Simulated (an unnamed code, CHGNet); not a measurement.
For LiBeSb (P6₃mc, No. 186; start mp-9575), the machine-learned potential CHGNet-r²SCAN (trained on r²SCAN data) gives:

```
Property                         Result
------------------------------  -------
equilibrium lattice constant a  4.090 Å
c axis length                   7.133 Å
```

Problem. What does PBEsol (plane waves, PAW; the unnamed code) give for the same quantities?

Solution. 
- lattice constant a: 4.130 Å (grows by 1.0 %)
- lattice parameter c: 6.693 Å (decreases by 6.2 %)

Changes are worked out from the printed values.

Unless a cell is named, each level is at its own relaxed cell (CHGNet-r²SCAN 17.22, PBEsol 16.48 Å³/atom).

Caveats: the relaxation could not lower the start's symmetry, so the cell can be a saddle point above a distorted one (CHGNet-r²SCAN, PBEsol). The unnamed code's density-functional and Hartree–Fock values are scalar-relativistic unless marked +SOC, with PAW data made under PBE.

A start named mp-… is a Materials Project structure, which can be a computed phase never made.
